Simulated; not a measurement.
```
CELL_PARAMETERS angstrom
      0.00000     5.55756     5.55756
      5.55756     0.00000     5.55756
      5.55756     5.55756     0.00000
ATOMIC_POSITIONS crystal
  Al 0.00355 0.99882 0.99882
  Al 0.01673 0.94980 0.51673
  Al 0.01673 0.51673 0.94980
  Al 0.01673 0.51673 0.51673
  Al 0.49882 0.99882 0.99882
  Al 0.49882 0.99882 0.50355
  Al 0.49882 0.50355 0.99882
  Al 0.44980 0.51673 0.51673
  As 0.12208 0.12792 0.12792
  As 0.12208 0.12792 0.62208
  As 0.12208 0.62208 0.12792
  N  0.12500 0.62500 0.62500
  As 0.62500 0.12500 0.12500
  As 0.62792 0.12792 0.62208
  As 0.62792 0.62208 0.12792
  As 0.62792 0.62208 0.62208
```

The mixing enthalpy is taken against the end members in the zinc blende type (which need not be the stable form of AlN), relaxed in the same cell and mesh.

Level of theory: PBE (plane waves to 420 eV, PAW). No spin–orbit coupling; PBE gaps are too small against experiment. Its k-point mesh 4×4×4, Fermi–Dirac width 0.01 eV.

Problem. Give the composition and order of this alloy cell, and its volume, bond lengths, mixing enthalpy and gap.

Solution. A 16-atom cell of Al(As,N) started in the zinc blende structure, site fractions As 0.875, N 0.125, short-range order -0.14 in the first shell of the mixed sites (0 is random, a negative value favours unlike neighbours), space group F-43m at the end, an ordered arrangement that its symmetry holds.
The volume per atom comes out as 21.46 Å³ and the Al–As bonds is 2.462 Å on average, from 2.418 to 2.517 (28). The Al–N bonds is 2.084 Å on average, from 2.084 to 2.084 (4), the mixing enthalpy per site of the mixed sublattice is 300 meV and the departure of the mean lattice parameter from Vegard's line comes out as under 0.15 %, inside the noise of the relaxations. The PBE gap over the mesh and listed points off it is closed or nearly so.
